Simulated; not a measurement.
The (11-22) surface of WC-type WN in its 1x1 cell (cut with top plane N + W, bottom plane N + W), outermost plane spacing 1.02 Å in the ideal cut

These are PBE (plane waves to 420 eV, PAW) values and carry that method's errors.

Set-up: 22 atoms, N11W11, 10.2 Å thick at the start (thin: gaps and levels are the slab's own); mesh 9x8x1; 0.1 eV smearing; dipole correction on; all atoms relaxed; start symmetry kept, larger cells not searched; no spin, no spin-orbit, no U.

```json
{
 "surface energy (mean of both faces)": "1.54 J/m²",
 "surface_energy_before_relaxation": "1.91 J/m²",
 "work_function_of_the_top_face": "3.98 eV",
 "energy_released_by_relaxation": "0.93 eV",
 "cost": "about 22 core-minutes (a rough figure)"
}
```
